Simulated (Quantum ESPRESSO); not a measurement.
Output of a Quantum ESPRESSO run (abridged):

```
     Message from routine setup:
     using ibrav=0 with symmetry is DISCOURAGED, use correct ibrav instead
     G-vector sticks info
     --------------------
     sticks:   dense  smooth     PW     G-vecs:    dense   smooth      PW
     Sum        2723    2179    609               113003    80803   12019

     bravais-lattice index     =            0
     lattice parameter (alat)  =      13.7330  a.u.
     unit-cell volume          =    2364.6450 (a.u.)^3
     number of atoms/cell      =           22
     number of atomic types    =            3
     number of electrons       =       160.00
     number of Kohn-Sham states=           96
     kinetic-energy cutoff     =      40.0000  Ry
     charge density cutoff     =     200.0000  Ry
     scf convergence threshold =      1.0E-09
     mixing beta               =       0.4000
     number of iterations used =            8  plain     mixing
     Exchange-correlation= SLA  PW   PSX  PSC
                           (   1   4  10   8   0   0   0)

     crystal axes: (cart. coord. in units of alat)
               a(1) = (   1.000000   0.000000   0.000000 )
               a(2) = (   0.469489   0.907646   0.000000 )
               a(3) = (   0.164017   0.082246   1.005901 )

     reciprocal axes: (cart. coord. in units 2 pi/alat)
               b(1) = (  1.000000 -0.517260 -0.120762 )
               b(2) = (  0.000000  1.101751 -0.090083 )
               b(3) = (  0.000000  0.000000  0.994134 )

     ./sn_pbesol_v1.4.uspp.F.UPF
     Pseudo is Ultrasoft + core correction, Zval = 14.0
     Using radial grid of  891 points,  6 beta functions with:
     Q(r) pseudized with  8 coefficients,  rinner =    1.350   1.350   1.350
                                                       1.350   1.350

     ./p_pbesol_v1.5.uspp.F.UPF
     Pseudo is Ultrasoft + core correction, Zval =  5.0
     Using radial grid of  903 points,  6 beta functions with:
   [... lines left out ...]
        22        O      tau(  22) = (   0.9237235   0.2304260   0.2572290  )

     number of k points=    10  Fermi-Dirac smearing, width (Ry)=  0.0007
                       cart. coord. in units 2pi/alat
        k(    1) = (   0.0000000   0.0000000   0.0000000), wk =   0.1111111
        k(    2) = (   0.0000000   0.0000000  -0.4970669), wk =   0.1111111
        k(    3) = (   0.0000000   0.3672503  -0.0300278), wk =   0.2222222
        k(    4) = (   0.0000000   0.3672503  -0.5270946), wk =   0.2222222
        k(    5) = (   0.3333333  -0.1724199  -0.0402540), wk =   0.2222222
        k(    6) = (   0.3333333  -0.1724199  -0.5373209), wk =   0.2222222
        k(    7) = (   0.3333333   0.1948305  -0.0702818), wk =   0.2222222
        k(    8) = (   0.3333333   0.1948305  -0.5673486), wk =   0.2222222
        k(    9) = (   0.3333333  -0.5396702  -0.0102263), wk =   0.2222222
        k(   10) = (   0.3333333  -0.5396702  -0.5072931), wk =   0.2222222

     Dense  grid:   113003 G-vectors     FFT dimensions: (  64,  64,  64)

     Smooth grid:    80803 G-vectors     FFT dimensions: (  60,  60,  60)

     Initial potential from superposition of free atoms

     starting charge     155.9992, renormalised to     160.0000
     Self-consistent Calculation

     iteration #  1     ecut=    40.00 Ry     beta= 0.40
     Davidson diagonalization with overlap
     ethr =  1.00E-02,  avg # of iterations =  3.0

     total energy              =   -1148.76303012 Ry
     estimated scf accuracy    <       3.81354797 Ry

     iteration #  2     ecut=    40.00 Ry     beta= 0.40
     Davidson diagonalization with overlap
     ethr =  2.38E-03,  avg # of iterations =  2.0

     total energy              =   -1149.69786410 Ry
     estimated scf accuracy    <       0.37662135 Ry

     iteration #  3     ecut=    40.00 Ry     beta= 0.40
     Davidson diagonalization with overlap
     c_bands:  1 eigenvalues not converged
     ethr =  2.35E-04,  avg # of iterations = 12.3

     total energy              =   -1149.72253061 Ry
     estimated scf accuracy    <       0.06656583 Ry

   [... 9 blocks of this kind left out ...]

     iteration # 13     ecut=    40.00 Ry     beta= 0.40
     Davidson diagonalization with overlap
     ethr =  3.27E-12,  avg # of iterations =  6.8

     total energy              =   -1149.73183634 Ry
     estimated scf accuracy    <          7.6E-09 Ry

     iteration # 14     ecut=    40.00 Ry     beta= 0.40
     Davidson diagonalization with overlap
     ethr =  3.27E-12,  avg # of iterations =  2.0
     End of self-consistent calculation

          k = 0.0000 0.0000 0.0000 ( 10111 PWs)   bands (ev):

   -16.5467 -16.5167 -15.8813 -15.8790 -15.8002 -15.7925 -15.7853 -15.7770
   -15.7751 -15.7615 -15.7438 -15.7371 -15.7183 -15.7084 -15.6519 -15.6472
   -15.6456 -15.6259 -15.6180 -15.6178 -15.6067 -15.6031 -15.1577 -15.1396
   -14.2112 -14.0491 -13.4503 -13.4074 -13.3793 -13.3535 -13.2897 -13.2591
   -13.2512 -13.2397  -5.4060  -5.3768  -3.9100  -2.6766  -2.3931  -2.3737
    -1.8970  -1.7330  -1.5394  -1.2514  -1.0662  -0.9162  -0.7126  -0.4642
    -0.2834  -0.1595   0.1791   0.7282   0.7803   0.8613   0.9100   0.9687
     1.1050   1.4089   1.5152   1.5472   1.6738   1.7631   1.8511   1.9417
     2.1021   2.3357   2.3934   2.6073   2.7315   2.8005   2.8578   3.0046
     3.0871   3.1927   3.3808   3.3919   3.5429   3.9889   3.9939   4.2169
     8.3773   8.3989   8.5856   8.9751   9.0614   9.2224   9.3195   9.5530
     9.6347  10.2001  10.2370  10.2714  11.0363  11.4538  12.0937  12.2484

          k = 0.0000 0.0000-0.4971 ( 10108 PWs)   bands (ev):

   -16.5249 -16.5133 -15.8960 -15.8945 -15.7987 -15.7973 -15.7948 -15.7809
   -15.7757 -15.7676 -15.7407 -15.7368 -15.6985 -15.6966 -15.6617 -15.6459
   -15.6434 -15.6412 -15.6183 -15.6173 -15.6069 -15.6036 -15.1785 -15.1051
   -14.1465 -14.1430 -13.4359 -13.4263 -13.3452 -13.3398 -13.3344 -13.2828
   -13.2598 -13.1737  -5.4272  -5.3895  -3.3680  -3.3260  -2.3483  -2.1405
    -1.8193  -1.8110  -1.6276  -1.0820  -0.9880  -0.9113  -0.6936  -0.5358
    -0.3110  -0.2546   0.0041   0.1719   0.7714   0.8856   1.0116   1.0371
     1.1610   1.1671   1.2028   1.5351   1.6173   1.7388   1.8501   1.9692
     2.2909   2.4088   2.6371   2.6644   2.8774   2.9233   2.9392   3.0208
     3.1552   3.2588   3.3540   3.4194   3.5020   4.0403   4.2165   4.4535
     8.1861   8.2905   8.5492   8.5983   8.8806   8.9998   9.3142   9.3621
     9.6107   9.9231  10.2328  10.2837  11.6096  11.7498  12.4953  12.4981

   [... 8 blocks of this kind left out ...]

     the Fermi energy is     5.3644 ev

!    total energy              =   -1149.73183634 Ry
     estimated scf accuracy    <          1.4E-10 Ry
   [... lines left out ...]
     atom   10 type  3   force =    -0.02803637   -0.01348677   -0.02915330
     atom   11 type  3   force =     0.01409742   -0.01786249   -0.02695527
     atom   12 type  3   force =    -0.01409742    0.01786249    0.02695527
     atom   13 type  3   force =    -0.02174488    0.00308438    0.00211065
     atom   14 type  3   force =     0.02174488   -0.00308438   -0.00211065
     atom   15 type  3   force =     0.02831269   -0.02447997    0.01215890
     atom   16 type  3   force =    -0.02831269    0.02447997   -0.01215890
     atom   17 type  3   force =    -0.03728023   -0.01384458    0.01380242
     atom   18 type  3   force =     0.03728023    0.01384458   -0.01380242
     atom   19 type  3   force =     0.01017528   -0.01391906   -0.03643627
     atom   20 type  3   force =    -0.01017528    0.01391906    0.03643627
     atom   21 type  3   force =     0.02661138    0.01315543    0.02819874
     atom   22 type  3   force =    -0.02661138   -0.01315543   -0.02819874

     Total force =     0.147521     Total SCF correction =     0.000037

          total   stress  (Ry/bohr**3)                   (kbar)     P=      -85.16
  -0.00059860  -0.00000293   0.00000232          -88.06       -0.43        0.34
  -0.00000293  -0.00055588  -0.00003587           -0.43      -81.77       -5.28
   0.00000232  -0.00003587  -0.00058217            0.34       -5.28      -85.64

   JOB DONE.
```

Question: Reconstruct the input of this run.

Answer: Other spellings and defaults could give the same log, and not every line can be read from it. The input that was run (DFT, PBEsol, plane waves, GBRV 1.5 ultrasoft (PBESOL) pseudopotentials):

```fortran
&CONTROL
 calculation = 'scf',
 prefix = 'Sn2P2O7',
 outdir = './tmp/',
 pseudo_dir = './',
 tprnfor = .true.,
 tstress = .true.,
/
&SYSTEM
 ibrav = 0,
 celldm(1) = 13.7329780086,
 nat = 22,
 ntyp = 3,
 ecutwfc = 40,
 ecutrho = 200,
 occupations = 'smearing',
 smearing = 'fd',
 degauss = 0.000734986,
/
&ELECTRONS
 conv_thr = 1.0d-9,
 mixing_beta = 0.4,
/
ATOMIC_SPECIES
Sn   118.7100  sn_pbesol_v1.4.uspp.F.UPF
P     30.9738  p_pbesol_v1.5.uspp.F.UPF
O     15.9990  o_pbesol_v1.2.uspp.F.UPF
ATOMIC_POSITIONS {crystal}
Sn    0.0928000000    0.2399900000    0.1717200000
Sn    0.9072000000    0.7600100000    0.8282800000
Sn    0.2974600000    0.6201900000    0.3276100000
Sn    0.7025400000    0.3798100000    0.6723900000
P     0.2174100000    0.2517600000    0.6641700000
P     0.7825900000    0.7482400000    0.3358300000
P     0.6445300000    0.1743900000    0.1450700000
P     0.3554700000    0.8256100000    0.8549300000
O     0.0885700000    0.2287000000    0.5270300000
O     0.9114300000    0.7713000000    0.4729700000
O     0.0614000000    0.3635300000    0.8325100000
O     0.9386000000    0.6364700000    0.1674900000
O     0.3843400000    0.0243100000    0.7443700000
O     0.6156600000    0.9756900000    0.2556300000
O     0.4145800000    0.3464700000    0.1415300000
O     0.5854200000    0.6535300000    0.8584700000
O     0.3591800000    0.3544700000    0.5769900000
O     0.6408200000    0.6455300000    0.4230100000
O     0.2490900000    0.8886700000    0.0510000000
O     0.7509100000    0.1113300000    0.9490000000
O     0.2265300000    0.7693000000    0.7442800000
O     0.7734700000    0.2307000000    0.2557200000
K_POINTS {automatic}
3 3 2  0 0 0
CELL_PARAMETERS {alat}
   1.0000000000     0.0000000000     0.0000000000
   0.4694886420     0.9076461444     0.0000000000
   0.1640172892     0.0822462196     1.0059009142
```

The starting cell comes from a database of computed structures (which also holds hypothetical and non-ambient phases and stackings), without a prior relaxation at this level. Its lattice was rescaled by a random factor within 2.5 % of one. With a pressure of about -9 GPa the cell is away from its equilibrium volume at this level. Forces in this geometry exceed 1 eV/Å. Another mesh or the band path of this cell gives a smaller gap, so a gap read from the levels in this log is not converged in the mesh.
